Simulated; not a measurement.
O on the 1x1 (10-10) surface of wurtzite ZnO (cut with top plane O + Zn), one in a 2x1 cell, energies for each (34.7 Å²). Energies are against ½ O2(g), without zero-point or thermal terms; each row is named by its start (#2, #3: further inequivalent places of a kind).

All values below come from PBE (plane waves to 420 eV, PAW).

Model: 33-atom slab, 9.4 Å thick at the start under the adsorbate (thin: gaps and levels are the slab's own), 3x4x1 mesh, Fermi-Dirac 0.01 eV, dipole correction, 16 atoms held, the rest relaxed; each run with such symmetry as its start has; spin-polarised, no spin-orbit, no U, no dispersion correction.

A negative adsorption energy means that the adsorbate is more stable on the surface than in its reference. Heights count from the host atoms within 0.3 Å of the top one. Moments of ungapped slabs depend on the mesh.

```tsv
starting site	E_ads (eV)	height (Å)	nearest host atom (Å)	bonded to	change of the vacuum step (eV)	lateral drift (Å)	moment (μB)
top O (the adsorbate paired with a surface O atom)	1.01	1.07	O 1.50	O + Zn	0.98	0.7	0.0
top Zn	2.01	1.98	Zn 1.88	Zn	1.19	0.0	2.0
top Zn #2	2.60	1.53	Zn 2.13	Zn	0.83	0.3	2.0
over O at depth 0.9 Å (the adsorbate paired with a surface O atom)	1.44	0.36	O 1.55	O + 2 Zn	-0.06	0.0	0.0
hollow O-O-Zn-Zn-Zn	1.55	1.23	Zn 1.95	2 Zn	0.83	1.3	1.9
hollow beside O (the adsorbate paired with a surface O atom)	1.01	1.07	O 1.50	O + Zn	0.97	0.8	0.0
bridge Zn-Zn (span 3.3 Å) (the adsorbate paired with a surface O atom)	1.44	0.38	O 1.56	O + 2 Zn	-0.04	0.8	0.0
bridge Zn-Zn (span 3.3 Å) #2	1.80	1.07	Zn 1.91	2 Zn	0.61	0.4	2.0
```
